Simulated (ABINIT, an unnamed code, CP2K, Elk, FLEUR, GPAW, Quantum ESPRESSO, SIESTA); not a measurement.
## PbF4 (I4/mmm, 5 atoms in the cell) computed with different codes at matched settings

Self-consistent single point, at a second geometry (lattice scaled by 0.98). First geometry:

```xyz
5
Lattice="-2.1751 2.1751 3.9849 2.1751 -2.1751 3.9849 2.1751 2.1751 -3.9849" Properties=species:S:1:pos:R:3 pbc="T T T"
Pb     0.0000     0.0000     0.0000
F      0.0000     0.0000     5.9627
F      0.0000     0.0000     2.0072
F      0.0000     2.1751     0.0000
F      2.1751     0.0000     0.0000
```

Shared settings, as the unnamed code writes them: kpoints.mp_grid.grid = 6 6 6; scf.occupations.method = fixed. Potentials and cutoffs stand in the table.

```csv
code,model,ΔF from the first geometry (meV/atom),pressure (GPa),largest force (eV/Å),gap on the mesh (eV),cutoff
ABINIT,"PBEsol, norm-conserving pseudopotentials (PseudoDojo nc-sr-04 PBEsol standard)",-1.7,2.83,0.131,2.065,42 Ha
SIESTA,"GGA PBEsol, numerical atomic orbitals DZP, PseudoDojo PBEsol standard norm-conserving potentials (rewritten from UPF to PSML)",3.6,4.21,0.819,1.876,grid 350 Ry
GPAW,"PBEsol, GPAW PAW datasets PBEsol (made by gpaw-setup)",-4.3,–,0.053,2.159,950 eV
FLEUR,"PBEsol, all-electron FLAPW (FLEUR), scalar-relativistic valence",3.9,–,0.052,2.151,Kmax 4.8 1/bohr
Quantum ESPRESSO,"PBEsol, GBRV 1.5 ultrasoft (PBESOL) pseudopotentials",-2.6,2.21,0.120,2.102,40 Ry
unnamed code,"PBEsol, PAW files made with PBE",0.2,2.80,0.175,2.132,default
CP2K,"PBEsol, GPW, DZVP-MOLOPT-PBE-GTH basis, GTH-PBE potentials (POTENTIAL_UZH)",25.7,8.07,0.985,1.952,grid 550 Ry
Elk,"PBEsol, all-electron FP-LAPW, Elk's shipped species files, default APW+lo basis",–,–,–,2.109,default
```

For Quantum ESPRESSO (by 0.4 GPa) and the unnamed code (by 0.4 GPa) the energy change implies a higher mean pressure, against the two pressures, than for the other programs: a sign of finite-basis (Pulay) stress.

A dash marks a value that a program does not give, or that is left out as unsure.

Gaps are read on the mesh.

On the unnamed code's run: spin-orbit coupling is off.

The spread over the programs that give each value: ΔF from the first geometry within 30.0 meV/atom; pressure within 5.86 GPa; largest force within 0.933 eV/Å; gap on the mesh within 0.283 eV.

SIESTA and CP2K use small atom-centred bases, whose incompleteness enters pressures, forces and empty levels differently from a plane-wave cutoff. FLEUR and Elk treat all electrons, but the usual bases taken here (sphere radii, linearisation, local orbitals, empty states) were not tested for convergence, so the values are no reference for the others. The unnamed code's pressure is given at a fixed set of plane waves, as the other plane-wave codes print theirs; with its correction for the finite basis it is 3.24 GPa (the shift of 0.43 GPa shows how far the cutoff is from converged). The pressure of GPAW is left out: its cutoff lies under the one at which its stress was checked. In the pressure, SIESTA (by 1.40) and CP2K (by 5.26) lie more than 1 GPa from the median of the plane-wave programs. In the gap, SIESTA (by 0.242) and CP2K (by 0.166) lie more than 0.12 eV from the median of the plane-wave programs. In the force vectors, SIESTA (by 0.693) and CP2K (by 0.860) lie more than 0.08 eV/Å from the median of the plane-wave programs.

The starting cell comes from a database of computed structures (which also holds hypothetical and non-ambient phases and stackings), without a prior relaxation at this level. Its lattice was rescaled by a random factor within 2.5 % of one. For this run, on top of that: lattice scaled by 0.98.

Keys are those of the unnamed code.
